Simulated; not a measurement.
Defect: Sn vacancy in orthorhombic SrSnO3, charge state -4. The step: a nearby Sn atom hops onto the vacant site; the atom moves 4.25 Å along (-0.52, 0.00, -0.52) of the unit cell; the moving atom starts with neighbours O at 1.97, O at 2.07, 2 O at 2.10, O at 2.12, O at 2.15 Å and ends with O at 1.97, O at 2.07, O at 2.10, O at 2.11, 2 O at 2.15 Å. A PBE band (plane-wave PAW, one k-point at (0.250, 0.250, 0.250), 80 host sites, 93 SCF runs with any check of the saddle's order, static, no finite-size correction) gives a forward barrier of 5.00 eV. The saddle point's order was not checked. The charge state is imposed; whether it is stable for some Fermi level was not computed. Forms of the defect that were not tried may lie lower.

Single points at the band's start and saddle point can refine it. Rough cost of one point, in units of the band's mean SCF on the same machine:

| Level | Cost of one point |
|---|---|
| PBE, a 2×2×2 k-point mesh shifted by half a step | about 7 |
| r2SCAN at 500 eV, one k-point at (0.250, 0.250, 0.250) | about 3 |

### Question
Which of these move the barrier by more than 0.1 eV, and how far does each move it?

### Answer
PBE, a 2×2×2 k-point mesh shifted by half a step: 0.00 eV; r2SCAN at 500 eV, one k-point at (0.250, 0.250, 0.250): +0.36 eV. Each functional is compared with PBE at the same k-points.

The program is a first-principles code.
